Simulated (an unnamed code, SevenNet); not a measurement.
## Lattice constant a of AlB2-type YSi2 at several levels of theory

No measured value is used here. The cell is the ideal one with every silicon site filled. Real AlB2-type yttrium silicide has silicon vacancies and a clearly shorter a, so these values don't describe it.

```
level (code)           value (Å)
---------------------  ---------
SevenNet-0 (SevenNet)      4.108
LDA (unnamed code)               4.035
PBE (unnamed code)                   ?
PBE-D3(BJ) (unnamed code)        4.055
r²SCAN-D4 (unnamed code)         4.059
```

### Question
Some entries are withheld; supply them.

### Answer

- PBE (unnamed code), value (Å): 4.102

SevenNet-0, LDA, PBE, PBE-D3(BJ), r²SCAN-D4: the relaxation could not lower the start's symmetry, so the cell can be a saddle point above a distorted one. The unnamed code's density-functional and Hartree–Fock values are scalar-relativistic unless marked +SOC, with PAW data made under PBE.

Machine-learned potentials (SevenNet-0) are trained on DFT data, which may include these solids.
